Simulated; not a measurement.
Start from AlP in the zinc blende structure (space group F-43m, No. 216; a = 5.479 Å). Axes: x, y, z lie along the cube axes.

All numbers come from r2SCAN/PAW, spin-orbit coupling left out.

Before the change:

The electron mass is 0.76 mₑ along k, 0.25 mₑ across (at X).

Now apply this change: uniaxial strain ε_xx = −5.34 %, all other strain components held at zero, atoms relaxed at fixed cell.

Task: What does the calculation give for the electron mass after the change?

Result: The electron mass becomes 0.71 mₑ along k, 0.26 mₑ across (at X) (base: 0.76 mₑ along k, 0.25 mₑ across (at X)).

Task: What happens to the hole mass?

Result: The hole mass is 0.24 mₑ along x, 0.50 mₑ across (at Γ).

The levels and masses belong to the bands next to the band gap. Masses are band curvatures over ±0.01 Å⁻¹ around the edge. Along k means along the line from Γ to the band edge. No phonon test of stability was made.
